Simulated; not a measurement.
We consider AlN (model structure, started from the GeS type, Fm-3m, No. 225, 8 atoms in the cell; like a known high-pressure phase), described by PBEsol (PAW).

Run with plane-wave cutoff 520 eV, 8×20×20 k mesh (along the axes of the cell as run), Fermi–Dirac smearing 0.05 eV, scalar-relativistic PAW data made under PBE.

Cell (relaxed with PBEsol):

```
CELL_PARAMETERS angstrom
      8.09052     0.00000     0.00000
      0.00000     2.86043     0.00000
      0.00000     0.00000     2.86045
ATOMIC_POSITIONS crystal
  Al 0.12500 0.25000 0.25002
  Al 0.37500 0.75000 0.75002
  Al 0.87500 0.75000 0.74998
  Al 0.62500 0.25000 0.24998
  N  0.87500 0.25000 0.25000
  N  0.62500 0.75000 0.75000
  N  0.12500 0.75000 0.75000
  N  0.37500 0.25000 0.25000
```

### Question
Give the computed band gap.

### Answer

* **band gap**: 4.55 eV (on the SCF k mesh)

The computed numbers hold no vibrational or temperature effects.

A model structure was made by putting elements into a prototype or built by hand; it is no filed structure, need not be a known phase, and can be a saddle point held by its symmetry.

The program is a code for electronic structure.
